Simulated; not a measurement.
Si wells along [001] in random Si0.5Ge0.5, interfaces graded over 8 layers: gap against width

The numbers are results of PBE, support functions at accuracy medium on the grid of 370 eV (norm-conserving potentials), not measurements.

Cells of 3 × 3 cubic cells in the plane at the barrier's lattice parameter, one arrangement of the alloy a row, relaxed from a classical minimum; gaps at the supercell's zone centre. Model cells, support functions, zone centre alone; no spin polarisation, no spin-orbit coupling. All 7 runs at hand. Second arrangements and cells without a resolved gap are not counted.

```
cell        layers L  Kohn-Sham gap (eV)   fit  residual
----------  --------  ------------------  ----  --------
Si362Ge214         8                0.34  0.34      0.00
Si413Ge235         9                0.30  0.31     -0.01
Si435Ge213        12                0.25  0.25      0.00
Si491Ge229        13                0.25  0.24      0.01
Si487Ge233        16                0.22  0.22      0.00
Si562Ge230        20                0.21  0.21      0.00
```

Least squares on these 6 rows with a + b/L^2 gives a = 0.1853, b = 9.701; the standard error (residuals over rows less coefficients) is 0.005 eV. It is the least of the forms tried; the others: a + b/L, 0.009 eV; a + b/L^1.5, 0.006 eV.

### Question
One run of the series is withheld: Si608Ge256, layers L 21. What does the fit predict for it, and what does the run give?

### Answer
The fit gives 0.21 eV; the run gives 0.19 eV. The fit is high by 0.02 eV, about 3 times its standard error. The row lies beyond the fitted range.
